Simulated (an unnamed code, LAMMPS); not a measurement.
Crystalline Al, 1372 atoms, one frame of classical dynamics at 850 K, cell scaled from the potential's lattice parameter to the PBE one and held. Cell 28.29 × 28.29 × 28.29 Å, Al1372, 1372 atoms. Prepared with LAMMPS with Mendelev's EAM (Al_mm.eam.fs): 30 ps at 850 K at fixed volume, last frame. 

Basis: localised support functions (accuracy medium) on a full density matrix. k-points: zone centre alone; occupations: Fermi-Dirac, 0.10 eV; spin polarisation not allowed. Scalar-relativistic, no spin-orbit coupling.

**Question.** Give the energy and bonding at the level the unnamed code with PBE, support functions at accuracy medium on the grid of 420 eV.

**Answer.** 
- energy of this one frame (with the electrons' smearing term) over the static perfect crystal, per atom: 0.122 eV/atom
- coordination (neighbours within 3.096 Å): 0.7 % 7-fold, 4.4 % 8-fold, 12.9 % 9-fold, 27.9 % 10-fold, 33.5 % 11-fold, 20.6 % 12-fold
- Al-Al bonds, mean ± spread: 2.828 ± 0.151 Å
- pressure (static part): 4.11 GPa
